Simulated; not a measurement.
Worked example: self-consistent single point of Ni₃Fe (P4mm, 4 atoms in the cell) in the unnamed code.

Computed with PBE (plane waves, PAW; the unnamed code).

```yaml
crystal:
  lattice:
    - [3.53935, 0.00000, 0.00000]
    - [0.00000, 3.53935, 0.00000]
    - [0.00000, 0.00000, 3.53935]
  atoms:
    - { symbol: Fe, position: [0.00000, 0.00000, 0.01413], spin: 3.0 }
    - { symbol: Ni, position: [0.00000, 0.50000, 0.50000], spin: 0.5 }
    - { symbol: Ni, position: [0.50000, 0.00000, 0.50000], spin: 0.5 }
    - { symbol: Ni, position: [0.50000, 0.50000, 0.00000], spin: 0.5 }
```
(The spins are starting values, not results.)

Reference input (self-consistent single point, DFT, PBE, plane waves, default PAW files): basis.ecutwfc = 420 eV; kpoints.mp_grid.grid = 9 9 9; hamiltonian.xc = pbe; hamiltonian.pseudopotentials = {kind: paw} (the program's default PAW files); magnetization.spin_polarized = true; scf.occupations.method = gaussian; scf.occupations.width = 0.1 eV. This run's input differs from it in these lines:

Unnamed-code input:
```diff
@@ -14,3 +14,3 @@
 kpoints:
-  mp_grid: { grid: [9, 9, 9] }
+  mp_grid: { grid: [7, 7, 7] }
 hamiltonian:
@@ -21,3 +21,3 @@
 scf:
-  occupations: { method: gaussian, width: 0.1 }
+  occupations: { method: gaussian, width: 0.02 }
 output:
```

The program printed (abridged):

```
SCF iter   1: F=—  HF=-21997.724831 eV  |F-HF|=—  |Δ(HF+E_count)|=         —  Δρ=1.09e-1 (↑3.37e-2 ↓1.09e-1)  dr2=2.65e0  dr2_m=1.69e0  M=5.364 μB ∫|m|=5.595 μB  β_m=0.30  ethr=3.10e-3  ⟨swp⟩=5.4  Hψ=11700  notcnv=0
Mixer restart at iter 1: flushing history
all-band conjugate gradients solve this SCF's bands
preconditioner: auto → Resta (q_TF=auto, 2.944 Å⁻¹)
   [... lines left out ...]
SCF iter  14: F=—  HF=-21999.992071 eV  |F-HF|=—  |Δ(HF+E_count)|=   1.46e-8  Δρ=1.19e-5 (↑3.78e-6 ↓1.19e-5)  dr2=1.07e-7  dr2_m=8.25e-9  M=5.049 μB ∫|m|=5.524 μB  β_m=0.73  ethr=6.51e-11  ⟨swp⟩=2.0  Hψ=5483  notcnv=0  defer=287
SCF iter  15: F=-21999.992071 eV  HF=-21999.992071 eV  |F-HF|=2.51e-9  |Δ(HF+E_count)|=   6.54e-9  Δρ=1.94e-6 (↑6.47e-7 ↓1.94e-6)  dr2=2.65e-9  dr2_m=1.86e-10  M=5.049 μB ∫|m|=5.524 μB  ethr=6.51e-11  ⟨swp⟩=7.2  Hψ=14008  notcnv=0
SCF 1 converged in 15 iterations: F = -21999.992071 eV  dr2 = 2.65e-9
Magnetization: 5.0494 μB (37.5247 up, 32.4753 down)
Absolute magnetization: 5.5270 μB (∫|ρ↑−ρ↓|, with the PAW one-centre terms)
Spin contamination: 0.0964 ħ² per cell (⟨S²⟩ above its minimum at these occupations)
Per-site moments (μB) at R_I (Å): [(2.9340595042735855, 1.017883376436933), (0.7547300265132343, 1.017883376436933), (0.7547300265132333, 1.017883376436933), (0.7508937061386297, 1.0323630842219507)]
Free energy (F): -21999.992071 eV
Internal energy: -21999.991418 eV  (E = F + TS)
E sigma→0 (E₀):  -21999.991744 eV
Entropy (-TS):   -0.000652 eV (-0.163 meV/atom)
Fermi energy:    18.374001 eV
--- Forces (eV/Å), atoms counted from 1 ---
  atom   1  Fe    -0.00000000     0.00000000    -0.38665937
  atom   2  Ni    -0.00000000     0.00000000     0.18023412
   [... lines left out ...]
  atom   4  Ni     0.00000000     0.00000000     0.02618745
--- Stress (GPa, compression-positive) ---
        1.554075       0.000000       0.000000
        0.000000       1.554075       0.000000
        0.000000       0.000000       1.566213
  P = ⅓ Tr σ = 1.5581 GPa (15.581 kbar)
  The stress holds the Pulay correction. Without it, at fixed plane waves, as pw.x and ABINIT print it: P = 1.4889 GPa
```

The run converged in 15 iterations. Against the reference run the free energy rises by 1.1 meV/atom, the pressure goes from 1.03 to 1.56 GPa, the largest force moves little (0.379 to 0.387 eV/Å) and the size of the net moment goes from 1.20 to 1.26 μB/atom.

The starting cell has typed, rounded lattice constants, without a prior relaxation at this level. Its lattice was rescaled by up to half a per cent. One atom was moved a little off its site on purpose. The magnetic order is the one reached from the typed start; others were not searched systematically. The unnamed code's pressure includes its estimate of the finite-basis (Pulay) stress.

Cost on one core of a shared machine: roughly 30 s.
